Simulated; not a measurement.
We consider SiS₂ (I-42d, No. 122, 6 atoms in the cell; start mp-7583; a measured phase of this formula has another space group), described by G0W0@PBEsol (hard PAW, contour deformation, complete-basis limit).

Settings: largest k mesh 6×6×6 (not extrapolated in the mesh).

Cell (relaxed with PBEsol):

```yaml
crystal:
  lattice:
    - [-2.75497, 2.75497, 4.29392]
    - [2.75497, -2.75497, 4.29392]
    - [2.75497, 2.75497, -4.29392]
  atoms:
    - { symbol: Si, position: [0.75000, 0.25000, 0.50000] }
    - { symbol: Si, position: [0.00000, 0.00000, 0.00000] }
    - { symbol: S, position: [0.09974, 0.12500, 0.47474] }
    - { symbol: S, position: [0.87500, 0.34974, 0.97474] }
    - { symbol: S, position: [0.65026, 0.62500, 0.52526] }
    - { symbol: S, position: [0.37500, 0.90026, 0.02526] }
```

Q: Give the computed band gap.

A: 
band gap: 4.36 eV (indirect)

Note: the gap holds a correction of +0.28 eV to the complete basis, taken at k points off the band edges.

The computed numbers hold no vibrational or temperature effects.

A start named mp-… is a Materials Project structure, which need not be a measured phase.
